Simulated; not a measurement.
## A short convergence ladder for GaN (R3m, 2 atoms in the cell)

```xyz
2
Lattice="0.0000 2.2487 2.2487 2.2487 0.0000 2.2487 2.2487 2.2487 0.0000" Properties=species:S:1:pos:R:3 pbc="T T T"
Ga     0.0289     0.0289     0.0289
N      1.1243     1.1243     1.1243
```

Base method: PBE (plane waves, PAW).

Base settings: basis.ecutwfc = 30.9 Ry; kpoints.mp_grid.grid = 9 9 9; hamiltonian.xc = pbe; hamiltonian.pseudopotentials = {kind: paw} (the program's default PAW files); scf.occupations.method = fermi_dirac; scf.occupations.width = 0.0015 Ry.

**The width of Fermi-Dirac smearing**

The mesh stays at the base's, so the ladder's end is converged at best in this setting alone.

Only quantities that move along the ladder and can be compared are tabulated.

| scf.occupations.width | free energy less the last step's (meV/atom) | pressure (GPa) | largest difference of a force vector from the last step's (eV/Å) |
|---|---|---|---|
| 0.0735 Ry | -110.35 | 10.90 | 0.031 |
| 0.0367 Ry | -4.95 | 6.95 | 0.003 |
| 0.0147 Ry | -0.04 | 6.58 | 0.000 |
| 0.0073 Ry | 0.00 | 6.57 | 0.000 |

Widest scf.occupations.width that holds the forces within 0.005 eV/Å of the last step, with all finer ones: 0.0367 Ry; the step before is off by 0.031 eV/Å.

Widest scf.occupations.width that holds the free energy within 1 meV/atom of the last step, with all finer ones: 0.0147 Ry; the step before is off by 5.0 meV/atom.

Widest scf.occupations.width that holds the pressure within 1 GPa of the last step, with all finer ones: 0.0367 Ry; the step before is off by 4.3 GPa.

On the base run: the starting cell has typed, rounded lattice constants, without a prior relaxation at this level. Its lattice was rescaled by up to half a per cent. One atom was moved a little off its site on purpose. In the base run, with a pressure of about 7 GPa the cell is away from its equilibrium volume at this level. The program's pressure includes its estimate of the finite-basis (Pulay) stress.

Keys are those of the program.
